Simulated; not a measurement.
Defect migration in RbBr (Fm-3m): Br vacancy, charge state +1. These are PBE, PAW (plane waves to 420 eV) values and carry that method's errors.

Settings: 64 host sites, the relaxed PBE lattice, the Γ point alone, smearing 0.01 eV, spin-restricted, no image-charge correction. Energies are static. The charge state is imposed; whether it is stable for some Fermi level was not computed. Forms of the defect that were not tried may lie lower.

Barriers: single points on a 2×2×2 k-point mesh shifted by half a step at the bands' geometries.

Relaxed starting cell (atoms counted from 1):

```yaml
crystal:
  lattice:
    - [14.02705, 0.00000, 0.00000]
    - [0.00000, 14.02705, 0.00000]
    - [0.00000, 0.00000, 14.02705]
  atoms:
    - { symbol: Rb, position: [0.98437, 0.00019, 0.00017] }
    - { symbol: Rb, position: [0.99755, 0.00017, 0.50019] }
    - { symbol: Rb, position: [0.99760, 0.50020, 0.00017] }
    - { symbol: Rb, position: [0.99881, 0.50016, 0.50021] }
    - { symbol: Rb, position: [0.51492, 0.00008, 0.00008] }
    - { symbol: Rb, position: [0.50185, 0.00011, 0.50008] }
    - { symbol: Rb, position: [0.50190, 0.50011, 0.00022] }
    - { symbol: Rb, position: [0.50070, 0.50009, 0.50022] }
    - { symbol: Br, position: [0.24973, 0.00011, 0.50009] }
    - { symbol: Br, position: [0.24974, 0.50009, 0.00022] }
    - { symbol: Br, position: [0.24976, 0.50010, 0.50021] }
    - { symbol: Br, position: [0.74965, 0.00011, 0.00016] }
    - { symbol: Br, position: [0.74970, 0.00013, 0.50015] }
    - { symbol: Br, position: [0.74975, 0.50012, 0.00021] }
    - { symbol: Br, position: [0.74976, 0.50011, 0.50023] }
    - { symbol: Rb, position: [0.99878, 0.25104, 0.25105] }
    - { symbol: Rb, position: [0.99894, 0.25113, 0.74929] }
    - { symbol: Rb, position: [0.99874, 0.74929, 0.25107] }
    - { symbol: Rb, position: [0.99881, 0.74940, 0.74934] }
    - { symbol: Rb, position: [0.50059, 0.25095, 0.25097] }
    - { symbol: Rb, position: [0.50061, 0.25107, 0.74930] }
    - { symbol: Rb, position: [0.50048, 0.74920, 0.25109] }
    - { symbol: Rb, position: [0.50058, 0.74932, 0.74932] }
    - { symbol: Br, position: [0.24967, 0.24528, 0.24532] }
    - { symbol: Br, position: [0.24980, 0.24531, 0.75504] }
    - { symbol: Br, position: [0.24960, 0.75491, 0.24537] }
    - { symbol: Br, position: [0.24970, 0.75507, 0.75509] }
    - { symbol: Br, position: [0.74968, 0.24899, 0.24904] }
    - { symbol: Br, position: [0.74975, 0.24916, 0.75121] }
    - { symbol: Br, position: [0.74961, 0.75117, 0.24917] }
    - { symbol: Br, position: [0.74969, 0.75131, 0.75132] }
    - { symbol: Rb, position: [0.24954, 0.00009, 0.26540] }
    - { symbol: Rb, position: [0.24971, 0.00018, 0.73480] }
    - { symbol: Rb, position: [0.24966, 0.50010, 0.25236] }
    - { symbol: Rb, position: [0.24972, 0.50019, 0.74807] }
    - { symbol: Rb, position: [0.74959, 0.00007, 0.25228] }
    - { symbol: Rb, position: [0.74969, 0.00024, 0.74803] }
    - { symbol: Rb, position: [0.74969, 0.50010, 0.25114] }
    - { symbol: Rb, position: [0.74972, 0.50019, 0.74929] }
    - { symbol: Br, position: [0.00440, 0.00018, 0.24535] }
    - { symbol: Br, position: [0.00456, 0.00026, 0.75502] }
    - { symbol: Br, position: [0.00073, 0.50016, 0.24908] }
    - { symbol: Br, position: [0.00081, 0.50028, 0.75126] }
    - { symbol: Br, position: [0.49469, 0.00005, 0.24521] }
    - { symbol: Br, position: [0.49486, 0.00019, 0.75494] }
    - { symbol: Br, position: [0.49861, 0.50009, 0.24912] }
    - { symbol: Br, position: [0.49862, 0.50019, 0.75131] }
    - { symbol: Rb, position: [0.24977, 0.26540, 0.00019] }
    - { symbol: Rb, position: [0.24981, 0.25226, 0.50008] }
    - { symbol: Rb, position: [0.24970, 0.73479, 0.00021] }
    - { symbol: Rb, position: [0.24970, 0.74794, 0.50018] }
    - { symbol: Rb, position: [0.74979, 0.25223, 0.00012] }
    - { symbol: Rb, position: [0.74979, 0.25106, 0.50014] }
    - { symbol: Rb, position: [0.74966, 0.74800, 0.00024] }
    - { symbol: Rb, position: [0.74973, 0.74918, 0.50026] }
    - { symbol: Br, position: [0.00460, 0.24532, 0.00014] }
    - { symbol: Br, position: [0.00090, 0.24908, 0.50018] }
    - { symbol: Br, position: [0.00454, 0.75507, 0.00021] }
    - { symbol: Br, position: [0.00081, 0.75125, 0.50020] }
    - { symbol: Br, position: [0.49492, 0.24524, 0.00016] }
    - { symbol: Br, position: [0.49871, 0.24901, 0.50012] }
    - { symbol: Br, position: [0.49484, 0.75493, 0.00020] }
    - { symbol: Br, position: [0.49863, 0.75120, 0.50020] }
```
Cell charge +1.

End state 1 differs by these moves (Å; atoms that move under 0.08 Å are left out):

```
atom  element     Δx     Δy     Δz
----  -------  -----  -----  -----
1          Rb   0.20   0.00   0.00
5          Rb  -0.20   0.00   0.00
9          Br   0.00  -0.08   0.06
10         Br   0.00   0.06  -0.08
11         Br   0.00   0.06   0.06
19         Rb  -0.20   0.00   0.00
23         Rb   0.20   0.00   0.00
24         Br   0.00   0.06   0.06
25         Br   0.00   0.06  -0.08
26         Br   0.00  -0.08   0.05
27         Br   0.00   3.36   3.36
32         Rb   0.00   0.02  -0.23
33         Rb   0.00   0.20   0.20
35         Rb   0.00  -0.23   0.02
41         Br   0.00  -0.08  -0.08
43         Br   0.05   0.06  -0.03
44         Br   0.06  -0.02   0.06
45         Br   0.00  -0.08  -0.08
47         Br  -0.05   0.06  -0.03
48         Rb   0.00  -0.23   0.02
50         Rb   0.00   0.20   0.20
51         Rb   0.00   0.02  -0.23
56         Br  -0.05   0.06  -0.03
58         Br   0.00  -0.08  -0.08
59         Br   0.05  -0.03   0.06
60         Br   0.05   0.06  -0.03
62         Br   0.00  -0.08  -0.08
63         Br  -0.05  -0.02   0.06
```

### Question
Estimate the forward and backward barriers to end state 1 that PBE, PAW returns for this input.

### Answer
forward 0.60 eV, backward 0.60 eV; at the saddle point atom 27 has neighbours 2 Rb at 3.15 Å. The saddle point's order was not checked, and it lies on a symmetry element of the cell, where a band can be held.
